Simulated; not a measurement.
Worked example: self-consistent single point of the (001) slab of ZrC (cut from a parent of space group no. 225; 8 atoms in the cell) in the unnamed code.

Computed with PBE (plane waves, PAW; the unnamed code).

```xyz
8
Lattice="3.3334 0.0000 0.0000 -3.3334 3.3334 0.0000 0.0000 0.0000 21.0712" Properties=species:S:1:pos:R:3 pbc="T T T"
C      1.6667     1.6667     9.3571
C      0.0000     0.0000     7.0000
C      1.6667     1.6667    14.0712
C      0.0000     0.0000    11.7141
Zr     0.0000     0.0000     9.3571
Zr     1.6667     1.6667     7.0000
Zr     0.0000     0.0000    14.0712
Zr     1.6667     1.6667    11.7141
```

Reference input (self-consistent single point, DFT, PBE, plane waves, default PAW files): basis.ecutwfc = 30.9 Ry; kpoints.mp_grid.grid = 13 13 1; hamiltonian.xc = pbe; hamiltonian.pseudopotentials = {kind: paw} (the program's default PAW files); scf.occupations.method = fermi_dirac; scf.occupations.width = 0.0073 Ry. This run's input differs from it in these lines:

Unnamed-code input:
```diff
@@ -18,3 +18,3 @@
 kpoints:
-  mp_grid: { grid: [13, 13, 1] }
+  mp_grid: { grid: [6, 6, 1] }
 hamiltonian:
```

Output, abridged:

```
SCF iter   1: F=—  HF=-17743.647831 eV  |F-HF|=—  |Δ(HF+E_count)|=         —  Δρ=2.44e-3  dr2=9.68e-2  ethr=1.77e-3  ⟨swp⟩=8.2  Hψ=1786  notcnv=0
all-band conjugate gradients solve this SCF's bands
preconditioner: auto → LDOS
SCF iter   2: F=—  HF=-17743.648547 eV  |F-HF|=—  |Δ(HF+E_count)|=   7.16e-4  Δρ=2.07e-3  dr2=6.48e-2  ethr=1.51e-4  ⟨swp⟩=2.1  Hψ=716  notcnv=0  defer=5
SCF iter   3: F=—  HF=-17743.641362 eV  |F-HF|=—  |Δ(HF+E_count)|=   7.19e-3  Δρ=4.26e-4  dr2=1.06e-3  ethr=1.01e-4  ⟨swp⟩=2.0  Hψ=533  notcnv=0  defer=5
SCF iter   4: F=—  HF=-17743.641310 eV  |F-HF|=—  |Δ(HF+E_count)|=   5.14e-5  Δρ=1.57e-4  dr2=8.49e-5  ethr=1.66e-6  ⟨swp⟩=2.2  Hψ=620  notcnv=0  defer=5
SCF iter   5: F=—  HF=-17743.641512 eV  |F-HF|=—  |Δ(HF+E_count)|=   2.02e-4  Δρ=4.31e-5  dr2=4.54e-6  ethr=1.33e-7  ⟨swp⟩=2.1  Hψ=604  notcnv=0
SCF iter   6: F=—  HF=-17743.641514 eV  |F-HF|=—  |Δ(HF+E_count)|=   1.52e-6  Δρ=1.59e-5  dr2=7.59e-7  ethr=7.10e-9  ⟨swp⟩=2.4  Hψ=698  notcnv=0
SCF iter   7: F=-17743.641514 eV  HF=-17743.641514 eV  |F-HF|=4.53e-8  |Δ(HF+E_count)|=   1.36e-7  Δρ=4.89e-6  dr2=3.29e-8  ethr=1.56e-10  ⟨swp⟩=8.8  Hψ=2033  notcnv=0
SCF 1 converged in 7 iterations: F = -17743.641514 eV  dr2 = 3.29e-8
Free energy (F): -17743.641514 eV
Internal energy: -17743.591951 eV  (E = F + TS)
E sigma→0 (E₀):  -17743.616732 eV
Entropy (-TS):   -0.049563 eV (-6.195 meV/atom)
Fermi energy:    4.629727 eV
--- Forces (eV/Å), atoms counted from 1 ---
  atom   1  C      0.00000000     0.00000000    -0.53662708
  atom   2  C     -0.00000000     0.00000000    -0.41075740
  atom   3  C      0.00000000     0.00000000     0.41075740
  atom   4  C      0.00000000     0.00000000     0.53662708
  atom   5  Zr     0.00000000     0.00000000     0.05906737
  atom   6  Zr    -0.00000000     0.00000000     1.18042503
  atom   7  Zr     0.00000000     0.00000000    -1.18042503
  atom   8  Zr    -0.00000000    -0.00000000    -0.05906737
--- Stress (GPa, compression-positive) ---
       -3.599255       0.000000      -0.000000
        0.000000      -3.599255       0.000000
       -0.000000       0.000000      -2.952943
  P = ⅓ Tr σ = -3.3838 GPa (-33.838 kbar)
  The stress holds the Pulay correction. Without it, at fixed plane waves, as pw.x and ABINIT print it: P = -3.4715 GPa
```

The run converged in 7 iterations. Against the reference run the free energy hardly moves (within 1 meV/atom) and the largest force goes from 1.160 to 1.180 eV/Å.

The starting cell has typed, rounded lattice constants, without a prior relaxation at this level. The slab is cut from that crystal, and its faces are unrelaxed. Its lattice was rescaled by up to half a per cent. Spin polarisation is off, though cut faces can carry moments; the slab shows no gap. Forces in this geometry exceed 1 eV/Å.
